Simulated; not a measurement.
O on the 1x1 (0001) surface of TiB2 (cut with top plane 2 B), one in a 1x1 cell, energies for each (8.0 Å²). Energies are against ½ O2(g), without zero-point or thermal terms; each row is named by its start.

Computed with PBE (plane waves to 420 eV, PAW).

### Question
From which start does O relax to the strongest binding?
A. top B
B. midway between a B atom and the centre of a B ring
C. over Ti at depth 1.5 Å

### Answer
B, midway between a B atom and the ring centre. Adsorption energies: this start -1.27 eV; top B -1.10 eV; over Ti at depth 1.5 Å (the ring centre) 1.18 eV. From the best start O slid sideways and ended leaning off the top of one B atom, 1.41 Å from it. In the other two runs symmetry kept O on its axis.
